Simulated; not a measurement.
Start of a relaxation of bcc Mo (1 1 0) on B12P2 (1 1 0) (film strained to the substrate, started from cuts of the bulks and a machine-learned relaxation; slabs B56P10 and Mo30, which can lie off the formulas), prepared with a machine-learned potential:

```xyz
96
Lattice="5.2524 0.0000 0.0000 1.5870 7.8097 -0.2331 1.7886 -2.8043 25.4067" Properties=species:S:1:pos:R:3 pbc="T T T"
B      4.6765     4.3127     1.1620
B      4.7184    -0.6021     1.2981
B      1.9460     5.6426     1.1716
B      3.7763     5.8781     1.1687
B      6.1302     4.4942     2.3681
B      4.5920     7.4070     0.5954
B      6.3889     4.0783     0.7264
B      3.2479    -0.6626     2.5186
B      1.2467     0.5599     4.4551
B      2.8801     3.4188     4.3676
B      2.8328     2.3278     3.0090
B      4.6640     5.4185     2.6328
B      6.3049     6.2414     2.5995
B      1.2865     1.5505     3.0290
B      3.8227     1.8951     4.4216
B      5.5552     2.0875     4.4182
B      2.7503     0.7068     5.4007
B      1.3624     3.2795     3.4684
B      2.7668     0.6341     3.5488
B      1.3733     3.3428     5.3204
B      4.6650     4.5930     7.3324
B      4.7118    -0.3803     7.4712
B      6.2618     6.3469     5.8611
B      1.2852     1.6432     5.8239
B      2.8408     2.4346     5.7995
B      4.7006     5.5718     5.8864
B      1.9877     5.9113     7.2855
B      3.7238     6.1110     7.2849
B      6.1657     4.7299     8.2607
B      3.2114    -0.5171     6.5429
B      6.1664     4.6578     6.3862
B      3.2103    -0.4451     8.4172
B      1.2456     0.7943    10.4357
B      2.8793     3.6534    10.3477
B      2.8406     2.5696     8.9789
B      4.7021     5.6755     8.7099
B      6.2633     6.4509     8.6839
B      1.2848     1.7782     9.0035
B      3.8234     2.1256    10.3845
B      5.5557     2.3179    10.3817
B      2.7639     0.9334    11.3343
B      6.6279     3.5062     9.4024
B      2.7520     0.8700     9.4827
B      6.6121     3.5787    11.2542
B      4.6614     4.8126    13.5046
B      4.7024    -0.1013    13.6413
B      6.3015     6.6033    11.9378
B      6.5461     1.8851    11.7945
B      2.8401     2.6626    11.7734
B      4.6610     5.7800    11.9711
B      7.1902     6.1429    13.4012
B      3.7689     6.3785    13.3975
B      6.3746     4.6134    13.9740
B      3.2479    -0.2824    12.4352
B      6.1312     4.8745    12.2845
B      2.9902     0.1331    14.0770
P      3.6254     2.5397     1.2380
P      5.7646     1.1637     1.2739
P      1.9777     6.6632     4.2254
P      3.7317     5.1259     4.2801
P      3.8228     2.8806     7.3761
P      5.5553     1.3318     7.4269
P      5.6453    -0.9125    10.5234
P      3.7346     5.3604    10.3451
P      3.6144     3.0470    13.5280
P      5.7533     1.6713    13.5648
Mo     8.0314     5.0588    15.2345
Mo     6.5647    -0.1471    15.3508
Mo     3.8857    -1.4638    15.4119
Mo     7.2897     2.4640    15.3163
Mo     4.2748     1.2097    15.5138
Mo     5.0411     3.7000    15.4755
Mo     3.4668     3.2192    17.7721
Mo     2.4370    -1.9805    17.8652
Mo     6.4212     4.5288    17.6907
Mo     2.9040     0.5981    17.7946
Mo     5.3087    -0.6977    17.8189
Mo     5.8514     1.9021    17.8021
Mo     4.4052     1.3541    20.0759
Mo     4.9304     3.9534    19.9975
Mo     7.2923     2.6514    20.0672
Mo     3.8761    -1.2452    20.1420
Mo     7.8250     5.2625    19.9784
Mo     6.7631     0.0521    20.1335
Mo     5.3169    -0.4961    22.4073
Mo     5.8596     2.1035    22.3906
Mo     3.0116     0.8078    22.4149
Mo     6.3340     4.6867    22.2851
Mo     3.4790     3.3864    22.3436
Mo     2.4490    -1.8132    22.4369
Mo     7.7140     5.5151    24.5002
Mo     6.8936     0.1956    24.6972
Mo     3.8785    -1.0587    24.8924
Mo     7.2821     2.8694    24.7976
Mo     4.6031     1.5526    24.8587
Mo     4.7238     4.1565    24.7414
```

Level of theory: PBE (plane waves to 420 eV, PAW). No spin–orbit coupling; the runs are not spin-polarised. Its k-point mesh 5×4×1, Fermi–Dirac width 0.05 eV.

Held fixed: cell quantities a, b, gamma; free forces relaxed under 0.04 eV/Å.

Problem. What does it relax into, and how much energy is released?

Solution. The energy falls by 2.335 eV, and the end has space group P-1.

```xyz
96
Lattice="5.2523 -0.0003 -0.0113 1.5871 7.8103 -0.2125 1.7341 -2.7278 25.3658" Properties=species:S:1:pos:R:3 pbc="T T T"
B      4.6870     4.4404     1.2476
B      4.6684    -0.5255     1.3428
B      1.9354     5.7110     1.1808
B      3.7729     5.9987     1.1779
B      6.0779     4.5473     2.4263
B      4.6126     7.4576     0.5552
B      6.3219     4.2112     0.7759
B      3.2388    -0.5416     2.4865
B      1.2374     0.6119     4.4415
B      2.8421     3.4917     4.3749
B      2.7986     2.4257     2.9991
B      4.6402     5.5368     2.6680
B      6.2795     6.3073     2.6245
B      1.2597     1.6118     3.0109
B      3.8052     1.9675     4.3984
B      5.5257     2.1284     4.3968
B      2.7358     0.7570     5.3839
B      1.3118     3.3286     3.5114
B      2.7554     0.7271     3.5351
B      1.3532     3.3842     5.3391
B      4.6551     4.6020     7.3254
B      4.6915    -0.3453     7.4536
B      6.2480     6.3769     5.8657
B      1.2606     1.6912     5.8191
B      2.8304     2.4715     5.7951
B      4.6800     5.6125     5.8934
B      1.9761     5.9327     7.2927
B      3.7052     6.1346     7.2850
B      6.1533     4.7347     8.2588
B      3.1933    -0.4780     6.5202
B      6.1516     4.6820     6.3852
B      3.1950    -0.4253     8.3937
B      1.2521     0.7654    10.4153
B      2.8568     3.6451    10.3488
B      2.8336     2.5658     8.9711
B      4.6856     5.6902     8.7007
B      6.2536     6.4545     8.6730
B      1.2639     1.7856     8.9951
B      3.8209     2.1283    10.3822
B      5.5414     2.2893    10.3805
B      2.7824     0.9285    11.2788
B      6.6107     3.4998     9.3950
B      2.7410     0.8729     9.4511
B      6.5912     3.5297    11.2438
B      4.6781     4.7822    13.4363
B      4.6596    -0.1836    13.5313
B      6.2933     6.5302    11.8984
B      6.5480     1.8311    11.7799
B      2.8346     2.6453    11.7794
B      4.6541     5.7598    11.9420
B      7.1606     6.0683    13.3885
B      3.7458     6.3563    13.3971
B      6.3210     4.6095    14.0113
B      3.2686    -0.2905    12.3527
B      6.1077     4.7984    12.2925
B      3.0247     0.0456    14.0030
P      3.4066     2.8484     1.2082
P      5.8179     1.1307     1.2137
P      1.9898     6.6996     4.2552
P      3.6731     5.2212     4.2992
P      3.8283     2.8746     7.3713
P      5.5182     1.3822     7.4076
P      5.6734    -0.9644    10.4798
P      3.6915     5.3677    10.3225
P      3.5288     3.1259    13.5652
P      5.9400     1.4084    13.5707
Mo     7.9316     5.2088    15.4659
Mo     6.7123     0.0016    15.5189
Mo     3.9131    -1.3828    15.4208
Mo     7.1500     2.6710    15.3586
Mo     4.2920     1.4025    15.3600
Mo     4.8922     3.9135    15.6706
Mo     3.4246     3.2869    17.8007
Mo     2.3803    -1.8733    17.9065
Mo     6.3517     4.6253    17.7006
Mo     2.8780     0.7058    17.7113
Mo     5.2513    -0.5791    17.7964
Mo     5.7631     1.9732    17.7729
Mo     4.3637     1.4063    20.0645
Mo     4.8851     4.0068    19.9862
Mo     7.2485     2.7009    20.0205
Mo     3.8319    -1.1718    20.1242
Mo     7.7824     5.3327    19.9460
Mo     6.7168     0.1228    20.0803
Mo     5.3175    -0.4441    22.3719
Mo     5.8294     2.1081    22.3484
Mo     2.9504     0.8235    22.4448
Mo     6.3162     4.7141    22.2316
Mo     3.4481     3.4026    22.2496
Mo     2.4038    -1.7574    22.3553
Mo     7.7756     5.4259    24.2617
Mo     6.7889     0.1264    24.7848
Mo     3.9307    -1.1421    24.7861
Mo     7.1677     2.9119    24.7240
Mo     4.3685     1.5277    24.6263
Mo     4.7363     4.1308    24.4661
```
